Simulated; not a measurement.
What biaxial strain +0.50 %, plane normal [001], relaxed out of plane does to NaCl

Start from NaCl in the rock salt structure (space group Fm-3m, No. 225; a = 5.696 Å). Axes: x, y, z lie along the cube axes.

The change: tensile biaxial strain of 0.50 % in the plane normal to [001], as in epitaxy on a mismatched substrate; the out-of-plane cell vector and the atoms relax.

All numbers come from PBE (plane waves to 420 eV, PAW, spin-orbit coupling left out). Settings: 10×10×10 k-points, 0.05 eV Fermi–Dirac smearing.

```json
[
 {"quantity": "volume per atom", "base": "23.09 Å³", "changed": "23.27 Å³", "shift": "+0.173 Å³"},
 {"quantity": "space group", "base": "Fm-3m (No. 225)", "changed": "I4/mmm (No. 139)", "shift": "–"},
 {"quantity": "shortest interatomic distance", "base": "2.848 Å", "changed": "2.841 Å", "shift": "-0.007 Å"},
 {"quantity": "energy relative to the base (free energy F)", "base": "0 meV/atom", "changed": "+0.2 meV/atom", "shift": "+0.2 meV/atom"},
 {"quantity": "pressure (mean of the normal stresses, compression positive)", "base": "0.00 GPa", "changed": "-0.17 GPa", "shift": "-0.17 GPa"},
 {"quantity": "band gap", "base": "5.00 eV", "changed": "4.97 eV", "shift": "-0.03 eV"},
 {"quantity": "gap character", "base": "direct at Γ", "changed": "direct at Γ", "shift": "–"},
 {"quantity": "electron mass", "base": "0.40 mₑ (at Γ)", "changed": "0.40 mₑ (at Γ)", "shift": "–"},
 {"quantity": "valence-band top at Γ (three highest levels, from the VBM)", "base": "0.00, 0.00, 0.00 eV", "changed": "0.00, 0.00, -0.01 eV", "shift": "–"},
 {"quantity": "out-of-plane strain", "base": "–", "changed": "-0.25 %", "shift": "–"},
 {"quantity": "mean in-plane stress (compression positive)", "base": "–", "changed": "-0.3 GPa", "shift": "–"}
]
```

Final structure (turned so that z lies along the plane normal):

```
NaCl
1.0
    4.04749     0.00000     0.00000
    0.00000     4.04749     0.00000
    2.02375    -2.02375     2.84065
Na Cl
1 1
Direct
  0.00000   0.00000   0.00000
  0.50000   0.50000   0.00000
```

Effective masses come from finite differences of ±0.01 Å⁻¹. No phonon test of stability was made. k-point labels follow each cell's own Brillouin zone.

The program is a code for electronic structure.
